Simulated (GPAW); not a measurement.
# A self-consistent single point of Ca2ZnN2 (I4/mmm, 5 atoms in the cell) with GPAW

Level of theory: LDA (Perdew-Wang 92), GPAW PAW datasets LDA (gpaw-data 1.0.1) (plane waves; GPAW).

The input file:

```python
from ase import Atoms
from ase.dft.kpoints import monkhorst_pack
from ase.units import GPa
from gpaw import GPAW, PW

atoms = Atoms(['Zn', 'Ca', 'Ca', 'N', 'N'],
              cell=[[-1.768278, 1.768278, 6.246238],
                    [1.768278, -1.768278, 6.246238],
                    [1.768278, 1.768278, -6.246238]],
              positions=[[0.000000, 0.000000, 0.000000],
                         [0.000000, -0.000000, 4.197472],
                         [0.000000, -0.000000, 8.295004],
                         [0.000000, -0.000000, 1.817655],
                         [-0.000000, 0.000000, 10.674821]],
              pbc=True)

calc = GPAW(mode=PW(950),
            xc='LDA',
            kpts=monkhorst_pack((7, 7, 7)) + [0.5 / 7, 0.5 / 7, 0.5 / 7],
            occupations={'name': 'methfessel-paxton', 'width': 0.1, 'order': 0},
            nbands=-9,
            symmetry={'symmorphic': False, 'tolerance': 0.0005},
            maxiter=150)

atoms.calc = calc

energy = atoms.get_potential_energy()
print('Energy (eV):', round(energy, 6))
forces = atoms.get_forces()
print('Forces (eV/Ang):')
print(forces.round(5))
stress = atoms.get_stress()
print('Stress (GPa, Voigt):', (stress / GPa).round(4))
```

The program printed (abridged):

```
Input parameters:
  kpts: [[-0.35714286 -0.35714286 -0.35714286],
         [-0.35714286 -0.35714286 -0.21428571],
         [-0.35714286 -0.35714286 -0.07142857],
         ...,
         [ 0.5         0.5         0.21428571],
         [ 0.5         0.5         0.35714286],
         [ 0.5         0.5         0.5       ]]
  maxiter: 150
  mode: {ecut: 950.0,
         name: pw}
  nbands: -9
  occupations: {name: methfessel-paxton,
                order: 0,
                width: 0.1}
  symmetry: {symmorphic: False,
             tolerance: 0.0005}

species:
  Zn:
    name: Zinc
    Z: 30.0
    valence: 12
    core: 18
    charge: 0.0
    file: Zn.LDA.gz

    # Using partial waves for Zn as LCAO basis

  Ca:
    name: Calcium
    Z: 20.0
    valence: 10
    core: 10
    charge: 0.0
    file: Ca.LDA.gz

    # Using partial waves for Ca as LCAO basis

  N:
    name: Nitrogen
    Z: 7.0
    valence: 5
    core: 2
    charge: 0.0
    file: N.LDA.gz

    # Using partial waves for N as LCAO basis

Reference energy: -88662.476300  # eV

Spin-paired calculation

Convergence criteria:
 Maximum [total energy] change in last 3 cyles: 0.0005 eV / valence electron
 Maximum integral of absolute [dens]ity change: 0.0001 electrons / valence electron
 Maximum integral of absolute [eigenst]ate change: 4e-08 eV^2 / valence electron
 Maximum number of scf [iter]ations: 150

Symmetries present (total): 16
Symmetries with fractional translations: 0
343 k-points: 7 x 7 x 7 Monkhorst-Pack grid + [1/14,1/14,1/14]
40 k-points in the irreducible part of the Brillouin zone
       k-points in crystal coordinates                weights
   0:     0.07142857   -0.07142857    0.07142857          4/343
   1:     0.07142857    0.07142857   -0.07142857          2/343
   2:     0.21428571   -0.21428571    0.07142857          8/343
   [... 7 lines left out ...]
          ...
  39:     0.50000000    0.50000000    0.50000000          1/343

Wave functions: Plane wave expansion
  Cutoff energy: 950.000 eV
  Number of coefficients (min, max): 5171, 5222
  Pulay-stress correction: 0.000000 eV/Ang^3 (de/decut=0.000000)

Occupation numbers: Methfessel-Paxton:
  width: 0.1000  # eV
  order: 0

Eigensolver

Densities:
  Coarse grid: 48*48*48 grid
  Fine grid: 96*96*96 grid
  Total Charge: 0.000000

Density mixing:
  Method: separate
  Backend: pulay
  Linear mixing parameter: 0.05
  old densities: 5
  Damping of long wavelength oscillations: 50

Hamiltonian:
  XC and Coulomb potentials evaluated on a 96*96*96 grid
  External potential:
    NoExternalPotential

Number of atoms: 5
Number of atomic orbitals: 27
Number of bands in calculation: 30
Number of valence electrons: 42
Bands to converge: occupied

Density initialized from atomic densities
  27 bands from LCAO basis set
  3 bands from random numbers

Atomic positions and initial magnetic moments

Positions:
   0 Zn     0.000000    0.000000    0.000000    ( 0.0000,  0.0000,  0.0000)
   1 Ca     0.000000   -0.000000    4.197472    ( 0.0000,  0.0000,  0.0000)
   2 Ca     0.000000   -0.000000    8.295004    ( 0.0000,  0.0000,  0.0000)
   3 N      0.000000   -0.000000    1.817655    ( 0.0000,  0.0000,  0.0000)
   4 N     -0.000000    0.000000   10.674821    ( 0.0000,  0.0000,  0.0000)

Unit cell:
           periodic     x           y           z      points  spacing
  1. axis:    yes   -1.768278    1.768278    6.246238    48     0.0709
  2. axis:    yes    1.768278   -1.768278    6.246238    48     0.0709
  3. axis:    yes    1.768278    1.768278   -6.246238    48     0.0521

  Lengths:   6.728232   6.728232   6.728232
  Angles:  149.525719 149.525719  43.638044

Effective grid spacing dv^(1/3) = 0.0891

     iter     time        total  log10-change:
                         energy   eigst   dens
iter:   1 --:--:--   -34.766072
iter:   2 --:--:--   -33.030313   -0.45  -0.93
iter:   3 --:--:--   -29.479333   -0.50  -1.01
iter:   4 --:--:--   -29.391027   -1.10  -1.34
iter:   5 --:--:--   -29.357166   -1.74  -1.44
iter:   6 --:--:--   -29.277430   -1.91  -1.84
iter:   7 --:--:--   -29.279974   -2.48  -2.17
iter:   8 --:--:--   -29.288948c  -3.06  -2.16
iter:   9 --:--:--   -29.263129   -2.28  -2.08
iter:  10 --:--:--   -29.261507   -3.83  -2.72
iter:  11 --:--:--   -29.256661c  -3.12  -2.72
iter:  12 --:--:--   -29.256853c  -4.20  -2.90
iter:  13 --:--:--   -29.256955c  -4.78  -2.96
iter:  14 --:--:--   -29.257689c  -4.25  -3.01
iter:  15 --:--:--   -29.256235c  -3.86  -2.98
iter:  16 --:--:--   -29.256225c  -5.07  -3.29
iter:  17 --:--:--   -29.256233c  -4.92  -3.32
iter:  18 --:--:--   -29.256363c  -5.04  -3.53
iter:  19 --:--:--   -29.256226c  -5.51  -3.64
iter:  20 --:--:--   -29.256189c  -5.79  -3.77
iter:  21 --:--:--   -29.256179c  -6.21  -3.81
iter:  22 --:--:--   -29.256179c  -5.67  -3.87
iter:  23 --:--:--   -29.256176c  -6.89  -4.01c
iter:  24 --:--:--   -29.256180c  -5.98  -4.05c
iter:  25 --:--:--   -29.256176c  -6.34  -4.21c
iter:  26 --:--:--   -29.256177c  -6.73  -4.31c
iter:  27 --:--:--   -29.256175c  -7.03  -4.67c
iter:  28 --:--:--   -29.256175c  -8.06c -5.32c

Converged after 28 iterations.

Dipole moment: (-0.000000, -0.000000, 0.000000) |e|*Ang

Energy contributions relative to reference atoms: (reference = -88662.476300)

Kinetic:        +18.690081
Potential:      -11.195886
External:        +0.000000
XC:             -35.521688
Entropy (-ST):   -0.000000
Local:           -1.228682
SIC:             +0.000000
--------------------------
Free energy:    -29.256175
Extrapolated:   -29.256175

Showing only first 2 kpts
 Kpt  Band  Eigenvalues  Occupancy
  0    19      4.74718    2.00000
  0    20      5.12491    2.00000
  0    21      6.61295    0.00000
  0    22      8.24847    0.00000

  1    19      5.32466    2.00000
  1    20      5.32466    2.00000
  1    21      6.44112    0.00000
  1    22      7.65569    0.00000

Fermi level: 5.78509

Gap: 0.773 eV
Transition (v -> c):
  (s=0, k=39, n=20, [0.50, 0.50, 0.50]) -> (s=0, k=13, n=21, [0.36, -0.21, 0.21])
Direct/indirect transitions are different
Direct gap: 1.116 eV
Transition at: (s=0, k=1, n=20, [0.07, 0.07, -0.07])
Energy (eV): -29.256175

Forces in eV/Ang:
  0 Zn   -0.00000    0.00000    0.00000
  1 Ca   -0.00000    0.00000    0.04650
  2 Ca   -0.00000   -0.00000   -0.04650
  3 N     0.00000    0.00000   -0.23836
  4 N     0.00000    0.00000    0.23836

Stress tensor:
     0.014126     0.000000     0.000000
     0.000000     0.014126     0.000000
     0.000000     0.000000     0.034207
Stress (GPa, Voigt): [2.2632 2.2632 5.4805 0.     0.     0.    ]
```

The run converged in 28 iterations. GPAW prints stress with tension positive.

At such cutoffs GPAW's stress carries a finite-basis (Pulay) error, which enters relaxed cells too; its log prints stress with tension positive.

The starting cell comes from a database of published, mostly measured structures (it also holds non-ambient and calculated ones), without a prior relaxation at this level. Its lattice was rescaled by a random factor within 2.5 % of one. The log's line on a gap gives a spacing of levels on this mesh, which the program prints for metals too.

Cost on one core of a shared machine: roughly 6 min.
